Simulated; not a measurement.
**Alloy series in MgO**

Take MgO in the rock salt structure (space group Fm-3m, No. 225; a = 4.214 Å) as the base.

The other end (x = 1) is MgC in the rock salt structure (space group Fm-3m, No. 225; a hypothetical phase, not in the database extracts checked): 12.03 Å³/atom, gap zero; this end may not be an ambient phase.

C replaces a fraction x of O; each row is one arrangement (x, atoms in the cell, starting space group or random), fully relaxed.

Levels (PAW): PBEsol (420 eV, scalar-relativistic without spin-orbit coupling); r2SCAN (500 eV, scalar-relativistic without spin-orbit coupling).

Pressures by level, all at the geometries relaxed with PBEsol:

```json
[
 {"case": "base", "PBEsol": "0.0 GPa", "r2SCAN": "-1.1 GPa"},
 {"case": "x(C) = 0.25, 8 atoms, C2/m", "PBEsol": "0.0 GPa", "r2SCAN": "-0.6 GPa"},
 {"case": "x(C) = 0.25, 8 atoms, Pm-3m", "PBEsol": "0.0 GPa", "r2SCAN": "-0.5 GPa"},
 {"case": "x(C) = 0.25, 8 atoms, Pmmm", "PBEsol": "0.0 GPa", "r2SCAN": "-0.6 GPa"},
 {"case": "x(C) = 0.75, 8 atoms, Pmmm", "PBEsol": "0.0 GPa", "r2SCAN": "0.4 GPa"}
]
```

Other magnetic orders, which the real material may have, were not ruled out. Single points use the geometry relaxed with PBEsol. Their cutoffs differ, which shifts pressures a little. Each cell is one ordered arrangement of few atoms, which overstates ordering effects compared with a random alloy. Stability against distortions was not tested. Spin-polarised in the final run: PBEsol Mg4CO3 and r2SCAN Mg4CO3; the other runs are not. Mg4C3O has a high density of states at the Fermi level and may be magnetic at this level.
